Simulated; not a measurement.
Space group F-43m (No. 216); a = b = c = 6.628 Å, α = β = γ = 90.00°

```
atom  site  symmetry       x       y       z
----  ----  --------  ------  ------  ------
I       4d      -43m  0.7500  0.7500  0.7500
Ag      4a      -43m  0.0000  0.0000  0.0000
```
(The calculation used a cell of 2 atoms; values per cell refer to that cell.)

Another polymorph of this substance is known too; which is more stable was not tested here. Spin-orbit coupling is not included. The cell is fixed at its relaxed static size. Melting and transitions to other phases are not modelled. An odd repeat of the supercell leaves out some zone-boundary points, where instabilities often lie.

### Question
Is this phase dynamically stable in the harmonic approximation, and at 300, 600 K by the stochastic self-consistent harmonic approximation in a 3×3×3 supercell, PBE functional, plane-wave PAW? Give the softest mode in each case.

### Answer
Harmonic: softest mode 20 cm⁻¹ at q = (0.00, 0.00, 0.33), so stable at the wave vectors of the supercell. 300 K: stable, softest second derivative of the free energy 18 cm⁻¹ (error under 1) at q = (0.00, 0.00, 0.33), at 0.3 GPa in this cell. 600 K: stable, softest second derivative of the free energy 16 cm⁻¹ (error under 1) at q = (0.00, 0.00, 0.33), at 0.5 GPa in this cell. This 600 K verdict is doubtful: when the fitted energy surface was sampled by path integrals, without the Gaussian approximation, ions left their sites in about 26% of the steps. The verdict is statistical, holds for these wave vectors and this fixed cell alone, and errs towards stability where frames are few. Wave vectors are fractions of the primitive cell's reciprocal vectors.
